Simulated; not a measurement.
Starting structure for the (110) surface of bcc Ta, p(2x2), one Ta site of the top plane empty (bottom of the slab: a bare face, its two planes held).

```
CELL_PARAMETERS angstrom
      5.74873     0.00000     0.00000
     -1.91624     5.41995     0.00000
      0.00000     0.00000    28.00000
ATOMIC_POSITIONS crystal
  Ta 0.25000 0.25000 0.29045
  Ta 0.25000 0.75000 0.29045
  Ta 0.75000 0.25000 0.29045
  Ta 0.75000 0.75000 0.29045
  Ta 0.50000 0.50000 0.37427
  Ta 0.50000 0.00000 0.37427
  Ta 0.00000 0.50000 0.37427
  Ta 0.00000 0.00000 0.37427
  Ta 0.75000 0.75000 0.45809
  Ta 0.75000 0.25000 0.45809
  Ta 0.25000 0.75000 0.45809
  Ta 0.25000 0.25000 0.45809
  Ta 0.00000 0.00000 0.54191
  Ta 0.00000 0.50000 0.54191
  Ta 0.50000 0.00000 0.54191
  Ta 0.50000 0.50000 0.54191
  Ta 0.25000 0.25000 0.62573
  Ta 0.25000 0.75000 0.62573
  Ta 0.75000 0.25000 0.62573
  Ta 0.75000 0.75000 0.62573
  Ta 0.50000 0.00000 0.70955
  Ta 0.00000 0.50000 0.70955
  Ta 0.00000 0.00000 0.70955
```

Method: PBE (plane waves to 420 eV, PAW).

Slab: 23 atoms, 11.7 Å thick at the start; k 7x7x1, smearing 0.1 eV, dipole-corrected; 8 atoms held, the rest relaxed; symmetry of the start imposed; no spin, no spin-orbit, no U. Held atoms (counted from 1): 1, 2, 3, 4, 5, 6, 7, 8.

Q: Which atoms move most when this structure relaxes, how far, and what energy is gained?

A: the energy falls by 0.61 eV. In PBE it lies 0.12 eV a 1x1 cell over the lowest computed structure of the same composition (one row in 4 of the top plane missing). Moves over a fifth of the largest (Å, atoms counted from 1):

```tsv
atom	Δx	Δy	Δz
Ta21	0.00	0.00	-0.30
Ta22	0.00	0.00	-0.30
Ta17	0.02	0.03	0.11
Ta20	-0.02	-0.03	0.11
Ta18	-0.03	0.02	-0.08
Ta19	0.03	-0.02	-0.08
Ta23	0.00	0.00	-0.09
```

Path of the relaxation:

```
step  E − E_final (eV)  largest force component (eV/Å)
----  ----------------  ------------------------------
1                0.614                           1.490
2                0.082                           0.628
3                0.051                           0.325
5                0.000                           0.046
6                0.000                           0.011
```
